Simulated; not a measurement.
# Generalised stacking-fault line: LiH (rock salt), {111} plane, cut in the gap of 1.16 Å between H and Li layers, slip along 1/2<110>

Level of theory: PBE (plane waves to 420 eV, PAW).

One fault in a tilted periodic cell of 12 layers (13.881 Å high, held); atoms relax along the normal alone, which with the held height raises the peaks somewhat. Slip vector 2.833 Å long. k-points: Γ-centred 11×11×2 mesh; occupations: Fermi-Dirac, 0.050 eV; spin polarisation not allowed. Scalar-relativistic, no spin-orbit coupling.

(fraction of slip, γ (mJ/m²)): (0.000, 0); (0.083, 63); (0.167, 220); (0.250, 408); (0.333, 572); (0.417, 679); (0.500, 717); (0.583, 679); (0.667, 572); (0.750, 408); (0.833, 220); (0.917, 63)

| Item | Value |
|---|---|
| highest fault energy on the line | 717 mJ/m² at 0.50 of the slip |
| inner minima (faults that can rest on this line) | none on the points computed |
| steepest rise (ideal shear stress of rigid slip, from neighbouring points) | 7.9 GPa |
| pressure of the held cell at the peak | 1.01 GPa |
